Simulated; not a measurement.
An input (plane-wave PAW DFT at the PBEsol level (420 eV), spin-orbit coupling left out):

Input:
```yaml
crystal:
  lattice:
    - [4.6671002394, 0, 0]
    - [0, 4.6671002394, 0]
    - [2.3335501197, -2.3335501197, 3.1794014634]
  atoms:
    - { symbol: Mg, position: [0, 0, 0] }
    - { symbol: Te, position: [0.75, 0.75, 0.5] }
basis: { ecutwfc: 420, ecutrho_ratio: 4, xc_grid: 2, fft_grid_basis: typed }
kpoints: { mp_grid: { grid: [9, 9, 9] } }
hamiltonian:
  xc: pbesol
  dispersion: none
  pseudopotentials: { kind: paw }
scf: { occupations: { method: fermi_dirac, width: 0.05 } }
relax: { f_tol: 0.005, max_steps: 50, cell: { stress_tol: 0.01, fix: [a, b, gamma] } }
output: { forces: true, stress: true }
checkpoint: { write: state.ck, write_every: 1000 }
```

### Question
Which symmetry and how many k-points will the program report, and about how many plane waves at Γ?

### Answer
Space group I-4m2 (ITA 119) with 8 operations, k-points 75 of 729, and 1387 plane waves at Γ.

### Question
And the final pressure?

### Answer
-0.50 GPa (compression positive).

The cells carry an imposed strain or load. No phonon test of stability was made. The cell was made from MgTe in the zinc blende structure (space group F-43m, No. 216) by this change: biaxial strain +2.50 %, plane normal [001], relaxed out of plane.
